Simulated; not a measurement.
Structures of equal composition on the (100) surface of rock-salt TiN: Ta on all Ti sites of the second plane; Ta on all Ti sites of the top plane. The slabs share one bottom face, and each structure is named by its start. These are constructed structures in small cells; real faces may alloy, dewet or reconstruct in larger ones, and not all known structures of the face are among them. Slabs of about 13 Å with all that they carry, Fermi-Dirac smearing of 0.1 eV. Bottom of the slabs: a bare face, its two planes held. Relaxed from the named starts with such symmetry as they have, on meshes of like density; energies extrapolated to zero smearing; no spin-orbit coupling, no U. Spin-polarised runs, if any, are marked in brackets, and their order is one that fits the cell; the others ran without spin.

Host crystal: rock-salt TiN, a metal or without a clear band gap (PBE).

Computed with PBE (plane waves to 420 eV, PAW).

Order them by energy per 1x1 cell (lowest first) at the level PBE.

Ta on all Ti sites of the top plane (0.000 eV), Ta on all Ti sites of the second plane (0.302 eV)
